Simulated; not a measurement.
Here is the system:

```
CELL_PARAMETERS angstrom
      0.00000     2.45302     2.45302
      2.49154     0.00000     2.45302
      2.49154     2.45302     0.00000
ATOMIC_POSITIONS crystal
  N  0.00000 0.00000 0.00000
  Y  0.50000 0.50000 0.50000
```

No spin polarisation.

All numbers come from PBE, PAW, 420 eV (spin-orbit coupling left out), earlier PAW set. Settings: 12×12×12 k-points, 0.05 eV Fermi–Dirac smearing.

Task: Predict the stress, band gap and smallest direct gap.

Result: 
- Stress (xx, yy, zz, yz, xz, xy; compression positive): (-4.46, -1.25, -1.25, 0.00, 0.00, 0.00) GPa
- Band gap: 0.20 eV
- Smallest direct gap: 0.61 eV

The cells carry an imposed strain or load. Whether these cells are dynamically stable was not tested. The cell was made from YN in the rock salt structure (space group Fm-3m, No. 225) by this change: uniaxial strain ε_xx = +1.57 %. A zero or small gap of YN can be the functional's error rather than a property of the material.
